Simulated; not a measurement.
Consider ZrO₂ in the fluorite structure (space group Fm-3m, No. 225; a = 5.089 Å).

The other end (x = 1) is HfO2 in the fluorite structure (space group Fm-3m, No. 225): 10.79 Å³/atom, gap 4.30 eV; this end may not be an ambient phase.

Calculations: r2SCAN, spin-orbit coupling left out.

Base values:

- Band gap: 3.89 eV

Modification: a fraction x = 0.25 of the Zr sites is given to Hf, ordered in a cell of 12 atoms (starting symmetry Pmmm) and fully relaxed.

Starting cell:

```
CELL_PARAMETERS angstrom
      0.00000    -2.54082    -2.54082
     -5.08164     0.00000     0.00000
      0.00000     5.08164    -5.08164
ATOMIC_POSITIONS crystal
  Zr 0.00000 0.00000 0.00000
  Zr 0.50000 0.50000 0.75000
  Hf 0.00000 0.00000 0.50000
  Zr 0.50000 0.50000 0.25000
  O  0.50000 0.75000 0.00000
  O  0.00000 0.25000 0.75000
  O  0.50000 0.75000 0.50000
  O  0.00000 0.25000 0.25000
  O  0.50000 0.25000 0.00000
  O  0.00000 0.75000 0.75000
  O  0.50000 0.25000 0.50000
  O  0.00000 0.75000 0.25000
```

Q: What happens to the deviation of the volume from the linear, gap character and band gap?

A: The deviation of the volume from the linear (Vegard-type) interpolation is 0.0 %; the gap character (in this cell's own zone, which can be folded) amounts to indirect, X → Γ; the band gap stays essentially unchanged (3.89 eV against 3.88 eV).

Each cell is one ordered arrangement of few atoms, which overstates ordering effects compared with a random alloy. With Hf present, leaving out spin-orbit coupling can change the band edges. Whether these cells are dynamically stable was not tested. This is not the structure that ZrO2 has at room temperature and ambient pressure. This is not the structure that HfO2 has at room temperature and ambient pressure. k-point labels follow each cell's own Brillouin zone.
